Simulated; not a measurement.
We look at the strain energy of InP, cell A over cell B. The value is E(A) − E(B), in meV per atom.

A: InP (wurtzite, P6₃mc), 4 atoms in the cell, strained: lattice held at the given values; this is a cell whose start was taken from, or built on, an entry of a structure database, and that this text hasn't matched to a measured one, k-point mesh 8×8×5 on the run's own vectors.
```
InP
1.0
    4.33483     0.00000     0.00000
   -2.16742     3.75408     0.00000
    0.00000     0.00000     6.70319
In P
2 2
Cartesian
  2.16742   1.25136   3.31987
  0.00000   2.50272  -0.03173
  2.16742   1.25136   5.89702
  0.00000   2.50272   2.54543
```

B: InP (wurtzite, P6₃mc), 4 atoms in the cell, strained: lattice held at the given values; this is a cell whose start was taken from, or built on, an entry of a structure database, and that this text hasn't matched to a measured one, k-point mesh 8×8×5 on the run's own vectors.
```yaml
crystal:
  lattice:
    - [4.16811, 0.00000, 0.00000]
    - [-2.08405, 3.60969, 0.00000]
    - [0.00000, 0.00000, 6.83999]
  atoms:
    - { symbol: In, position: [0.66667, 0.33333, 0.50020] }
    - { symbol: In, position: [0.33333, 0.66667, 0.00020] }
    - { symbol: P, position: [0.66667, 0.33333, 0.87480] }
    - { symbol: P, position: [0.33333, 0.66667, 0.37480] }
```

Plane-wave PAW calculations with the program, its PAW set soft_1, cutoff 420 eV, 500 eV for r2SCAN. The structures are at rest with PBE, within the held lattices; other levels are single points on them. HSE06 runs on coarser k-point meshes, mended by the PBE difference between the two meshes. Neutral cells; Fermi-Dirac smearing of at most 0.05 eV in the solids, energies taken to zero width. The lattices are those relaxed with PBE or held as stated, so at other levels the solids can be strained, which adds to the spread. A dispersion term (D3(BJ), or D4 for r2SCAN) was computed beside these levels and is taken off wherever the name lacks it. Space groups of crystals are read within 0.01 Å. No zero-point or thermal terms. Spin-orbit coupling is left out.

### Question
Give the value at the level PBE.

### Answer
17 meV/atom for A less B, so InP (wurtzite, P6₃mc) (B) lies lower.

### Question
What do the other levels give, and how wide is the spread?

### Answer
| Functional | value (meV/atom) | less PBE |
|---|---|---|
| r2SCAN | 34 | 17 |
| HSE06 | 36 | 19 |

The levels shown span 19 meV/atom, from PBE (17) to HSE06 (36).
